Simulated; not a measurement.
The reference is WSi$_{2}$ (space group I4/mmm, No. 139; a = 3.211 Å, c = 7.805 Å; relaxed with 0.1 eV smearing).

Structures relaxed with r2SCAN (plane waves to 500 eV, PAW, no SOC).

Base:

Simulated powder pattern, Cu Kα1, λ = 1.54056 Å (kinematic, ideal powder, no thermal factors, no anomalous dispersion; the 8 strongest lines at most, above 2 %, up to 2θ = 90°):

| 2θ (°) | I/Imax (%) | hkl |
|---|---|---|
| 22.77 | 49 | (002) |
| 30.06 | 100 | (101) |
| 39.66 | 59 | (110) |
| 44.80 | 84 | (103) |
| 46.21 | 33 | (112) |
| 57.33 | 20 | (200) |
| 66.10 | 23 | (211) |
| 75.56 | 37 | (213) |

Modification: every lattice vector is stretched by 1.31 %, atoms relaxed at fixed cell.

**Question.** Where do the lines fall after the change?

**Answer.** 
Simulated powder pattern, Cu Kα1, λ = 1.54056 Å (kinematic, ideal powder, no thermal factors, no anomalous dispersion; the 8 strongest lines at most, above 2 %, up to 2θ = 90°):

| 2θ (°) | I/Imax (%) | hkl |
|---|---|---|
| 22.47 | 50 | (002) |
| 29.67 | 100 | (101) |
| 39.12 | 59 | (110) |
| 44.19 | 84 | (103) |
| 45.58 | 34 | (112) |
| 56.52 | 21 | (200) |
| 65.13 | 23 | (211) |
| 74.42 | 37 | (213) |

The indices refer to the base's conventional cell; one index is shown for lines that coincide.

The stretched cell carries an imposed strain; the base is relaxed. Stability against distortions was not tested. The final runs are not spin-polarised.

The program is a code for electronic structure.
